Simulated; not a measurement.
# (CaO)14/(CdO)4 rock salt (110) superlattice on CaO

A (110) superlattice of 14 layers of CaO and 4 of CdO (both in the rock salt type), in-plane lattice that of CaO; the cell holds Ca14O18Cd4.

Calculation: PBE (plane waves to 420 eV, PAW). Scalar-relativistic, without spin–orbit coupling; PBE gaps are too small against experiment. Its k-point mesh 9×7×1, Fermi–Dirac width 0.01 eV.

| Item | Value |
|---|---|
| period | 30.51 Å |
| in-plane lattice vector | 3.416 Å |
| strain of bulk CdO held on this lattice, in plane and along the normal | +1.33 %, then -1.31 % |
| PBE gap of the superlattice over the mesh and listed points off it | 1.22 eV |

```yaml
crystal:
  lattice:
    - [3.41619, 0.00000, 0.00000]
    - [0.00000, 4.83124, 0.00000]
    - [0.00000, 0.00000, 30.51083]
  atoms:
    - { symbol: Ca, position: [0.00000, 0.00000, 0.99831] }
    - { symbol: O, position: [0.00000, 0.50000, 0.00063] }
    - { symbol: Ca, position: [0.50000, 0.50000, 0.05513] }
    - { symbol: O, position: [0.50000, 0.00000, 0.05487] }
    - { symbol: Ca, position: [0.00000, 0.00000, 0.11081] }
    - { symbol: O, position: [0.00000, 0.50000, 0.11100] }
    - { symbol: Ca, position: [0.50000, 0.50000, 0.16695] }
    - { symbol: O, position: [0.50000, 0.00000, 0.16686] }
    - { symbol: Ca, position: [0.00000, 0.00000, 0.22285] }
    - { symbol: O, position: [0.00000, 0.50000, 0.22290] }
    - { symbol: Ca, position: [0.50000, 0.50000, 0.27886] }
    - { symbol: O, position: [0.50000, 0.00000, 0.27884] }
    - { symbol: Ca, position: [0.00000, 0.00000, 0.33482] }
    - { symbol: O, position: [0.00000, 0.50000, 0.33483] }
    - { symbol: Ca, position: [0.50000, 0.50000, 0.39081] }
    - { symbol: O, position: [0.50000, 0.00000, 0.39079] }
    - { symbol: Ca, position: [0.00000, 0.00000, 0.44676] }
    - { symbol: O, position: [0.00000, 0.50000, 0.44678] }
    - { symbol: Ca, position: [0.50000, 0.50000, 0.50277] }
    - { symbol: O, position: [0.50000, 0.00000, 0.50272] }
    - { symbol: Ca, position: [0.00000, 0.00000, 0.55867] }
    - { symbol: O, position: [0.00000, 0.50000, 0.55876] }
    - { symbol: Ca, position: [0.50000, 0.50000, 0.61481] }
    - { symbol: O, position: [0.50000, 0.00000, 0.61462] }
    - { symbol: Ca, position: [0.00000, 0.00000, 0.67049] }
    - { symbol: O, position: [0.00000, 0.50000, 0.67075] }
    - { symbol: Ca, position: [0.50000, 0.50000, 0.72731] }
    - { symbol: O, position: [0.50000, 0.00000, 0.72499] }
    - { symbol: Cd, position: [0.00000, 0.00000, 0.78075] }
    - { symbol: O, position: [0.00000, 0.50000, 0.78123] }
    - { symbol: Cd, position: [0.50000, 0.50000, 0.83580] }
    - { symbol: O, position: [0.50000, 0.00000, 0.83508] }
    - { symbol: Cd, position: [0.00000, 0.00000, 0.88983] }
    - { symbol: O, position: [0.00000, 0.50000, 0.89054] }
    - { symbol: Cd, position: [0.50000, 0.50000, 0.94487] }
    - { symbol: O, position: [0.50000, 0.00000, 0.94439] }
```
